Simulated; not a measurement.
Start of a relaxation of Li(Nb,Ta)O3 alloy cell Li2NbTaO6 (LiNbO3 type start), prepared with a machine-learned potential:

```
CELL_PARAMETERS angstrom
      2.60725    -4.51588     0.00000
      2.60725     1.50529     4.68867
     -5.21449    -3.01059     4.68867
ATOMIC_POSITIONS crystal
  Li 0.00000 0.44089 0.72045
  Li 0.50000 0.94089 0.22045
  Li 0.00000 0.43664 0.21832
  Li 0.50000 0.93664 0.71832
  Nb 0.00000 0.00459 0.00229
  Nb 0.50000 0.50459 0.50229
  Ta 0.00000 0.00560 0.50280
  Ta 0.50000 0.50560 0.00280
  O  0.69998 0.22701 0.58303
  O  0.19998 0.72701 0.08303
  O  0.18049 0.34654 0.46349
  O  0.68049 0.84654 0.96349
  O  0.11953 0.04652 0.76352
  O  0.61954 0.54652 0.26351
  O  0.80298 0.72794 0.58397
  O  0.30298 0.22794 0.08397
  O  0.31851 0.84943 0.46248
  O  0.81851 0.34943 0.96248
  O  0.87851 0.04645 0.26546
  O  0.37851 0.54645 0.76546
```

Calculation: PBE (plane waves to 420 eV, PAW). Spin–orbit coupling is left out; the runs are not spin-polarised. Its k-point mesh 4×4×3, Fermi–Dirac width 0.01 eV.

Held fixed: nothing of the cell; free forces relaxed under 0.03 eV/Å.

Question: What does it relax into, and how much energy is released?

Answer: The energy falls by 0.061 eV, and the end has space group R3, which the start had and the run cannot lower.

```
CELL_PARAMETERS angstrom
      2.59557    -4.49565     0.00001
      2.59553     1.49852     4.65523
     -5.19101    -2.99703     4.65519
ATOMIC_POSITIONS crystal
  Li 0.00000 0.44481 0.72240
  Li 0.50000 0.94481 0.22240
  Li 0.00000 0.43677 0.21838
  Li 0.50000 0.93677 0.71838
  Nb 0.99999 0.00439 0.00221
  Nb 0.49999 0.50439 0.50221
  Ta 0.00001 0.00569 0.50286
  Ta 0.50001 0.50569 0.00286
  O  0.69586 0.22650 0.58299
  O  0.19586 0.72650 0.08299
  O  0.18233 0.34831 0.46119
  O  0.68233 0.84831 0.96119
  O  0.12179 0.04418 0.76532
  O  0.62179 0.54418 0.26532
  O  0.80452 0.72627 0.58419
  O  0.30452 0.22627 0.08419
  O  0.31881 0.84959 0.46088
  O  0.81881 0.34959 0.96088
  O  0.87670 0.04508 0.26539
  O  0.37670 0.54508 0.76539
```
